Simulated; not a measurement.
Structure of amorphous selenium (Se84) (periodic cell): The frame is taken from the quench, at a set temperature of 300 K (mean kinetic temperature of the stretch 280 K), run with the CHGNet potential and a short-range wall. The volume is set by the preparation, not predicted. It is a model cell: composition and starting density were chosen by hand, and all elements were melted together. Levels lie close to the Fermi energy in this frame, and no moments were tried. The stretch lasted under a few ps.

```
CELL_PARAMETERS angstrom
     13.83574     0.00000     0.00000
      0.00000    13.83574     0.00000
      0.00000     0.00000    13.83574
ATOMIC_POSITIONS crystal
  Se 0.80190 0.59342 0.35005
  Se 0.87959 0.34721 0.73650
  Se 0.87705 0.49688 0.03356
  Se 0.05744 0.57038 0.82337
  Se 0.57949 0.78600 0.67571
  Se 0.14520 0.29208 0.39080
  Se 0.11313 0.61297 0.14201
  Se 0.62850 0.05586 0.45234
  Se 0.90906 0.21821 0.28807
  Se 0.44097 0.68435 0.14730
  Se 0.40403 0.08912 0.18389
  Se 0.09328 0.03184 0.03194
  Se 0.74567 0.34913 0.83832
  Se 0.77307 0.78329 0.31620
  Se 0.65999 0.12036 0.78050
  Se 0.97373 0.72516 0.74874
  Se 0.57158 0.79252 0.09351
  Se 0.03361 0.14446 0.61427
  Se 0.82703 0.92323 0.22405
  Se 0.07461 0.87026 0.98199
  Se 0.02757 0.91923 0.14005
  Se 0.44513 0.40782 0.52914
  Se 0.22105 0.30458 0.01828
  Se 0.65778 0.24174 0.67280
  Se 0.28105 0.50984 0.85228
  Se 0.80987 0.16089 0.14423
  Se 0.06263 0.59009 0.52610
  Se 0.23089 0.24817 0.78874
  Se 0.29516 0.69563 0.76492
  Se 0.04711 0.51305 0.26096
  Se 0.90529 0.87099 0.66300
  Se 0.47754 0.52756 0.64330
  Se 0.26658 0.91488 0.87928
  Se 0.92227 0.06552 0.36866
  Se 0.70920 0.58091 0.98425
  Se 0.71249 0.04971 0.23732
  Se 0.43874 0.77189 0.57019
  Se 0.08830 0.93140 0.59492
  Se 0.10871 0.43989 0.99437
  Se 0.54494 0.43466 0.21239
  Se 0.45483 0.32898 0.09901
  Se 0.28238 0.02274 0.29069
  Se 0.41465 0.33963 0.27024
  Se 0.66079 0.54144 0.66019
  Se 0.14958 0.78402 0.60923
  Se 0.39929 0.99695 0.81649
  Se 0.96416 0.20526 0.75991
  Se 0.52250 0.20949 0.46743
  Se 0.94519 0.46726 0.49231
  Se 0.20058 0.65411 0.90141
  Se 0.92280 0.26672 0.03214
  Se 0.51344 0.71683 0.42185
  Se 0.41394 0.86292 0.13395
  Se 0.39761 0.26963 0.85147
  Se 0.37100 0.24173 0.69154
  Se 0.24352 0.15551 0.43145
  Se 0.31332 0.05504 0.96572
  Se 0.43989 0.00088 0.34510
  Se 0.78085 0.62351 0.53415
  Se 0.80858 0.62942 0.12236
  Se 0.30520 0.47002 0.45310
  Se 0.04433 0.11126 0.26198
  Se 0.63174 0.98199 0.60569
  Se 0.93529 0.69456 0.32051
  Se 0.86832 0.07214 0.60309
  Se 0.45511 0.70079 0.87294
  Se 0.79304 0.21907 0.93956
  Se 0.57435 0.99267 0.98959
  Se 0.20096 0.41109 0.14450
  Se 0.66270 0.87146 0.89155
  Se 0.25273 0.91684 0.46551
  Se 0.59389 0.29237 0.33475
  Se 0.77623 0.21254 0.53796
  Se 0.38677 0.74519 0.31010
  Se 0.11264 0.82781 0.43680
  Se 0.86382 0.60120 0.89574
  Se 0.24108 0.32881 0.53274
  Se 0.69861 0.82981 0.55825
  Se 0.92673 0.87022 0.82680
  Se 0.69983 0.47183 0.50791
  Se 0.07180 0.43708 0.60048
  Se 0.74572 0.00068 0.96466
  Se 0.18851 0.61399 0.29806
  Se 0.43782 0.53689 0.91021
```

These are PBE-D3(BJ), scalar-relativistic without spin-orbit coupling, PAW (unnamed code default set, large-core Se) (plane waves to 420 eV) values and carry that method's errors. Sampling: the zone centre alone; Fermi-Dirac width 0.05 eV; no spin polarisation. One k-point is coarse where levels lie close to the Fermi energy, as here: forces can move by some tenths of an eV/Å on a denser mesh.

What static pressure (without the ions' kinetic part) does the frame have on this sampling and cutoff?

1.33 GPa

Which atoms bear the largest forces, and how large is the r.m.s. force component?

Se38 (3.11 eV/Å along [-0.42, 0.79, 0.45]), Se45 (3.09 eV/Å along [0.35, -0.88, 0.31]), Se3 (2.21 eV/Å along [0.88, -0.45, 0.16]), Se75 (1.99 eV/Å along [0.04, -0.42, -0.91]), Se23 (1.88 eV/Å along [0.49, -0.83, -0.27]), Se29 (1.87 eV/Å along [0.07, 0.94, -0.32]), Se35 (1.87 eV/Å along [-0.84, 0.53, 0.12]), Se31 (1.85 eV/Å along [-0.20, 0.45, -0.87]). The r.m.s. component is 0.67 eV/Å.
